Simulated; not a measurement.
Mo2N, response to strain and stress

Start from Mo₂N (space group R-3m, No. 166; relaxed with 0.1 eV smearing).

```
CELL_PARAMETERS angstrom
      1.43737     0.82986     4.92448
     -1.43737     0.82986     4.92448
      0.00000    -1.65973     4.92448
ATOMIC_POSITIONS crystal
  Mo 0.24324 0.24324 0.24324
  Mo 0.75676 0.75676 0.75676
  N  0.00000 0.00000 0.00000
```

Cartesian axes are those of the cell as printed.

Atoms relax in every strained cell; under biaxial strain the out-of-plane vector relaxes, under stress the whole cell.

Levels (PAW): PBEsol (420 eV, scalar-relativistic without spin-orbit coupling); PBEsol+SOC (420 eV, with spin-orbit coupling).

Pressures by level, all at the geometries relaxed with PBEsol:

| case | PBEsol | PBEsol+SOC |
|---|---|---|
| base | 0.0 GPa | 0.0 GPa |
| biaxial strain +2.77 %, plane normal [001] | -8.0 GPa | -8.0 GPa |
| biaxial strain +4.29 %, plane normal [001] | -11.4 GPa | -11.4 GPa |

Some levels are single points on a geometry relaxed with another level. The spin-orbit shifts are approximate. Each relaxation kept the symmetry of its starting cell; stability was not tested. This layered R-3m cell is an ordered model: known Mo₂N is cubic with disordered nitrogen vacancies, or tetragonal.
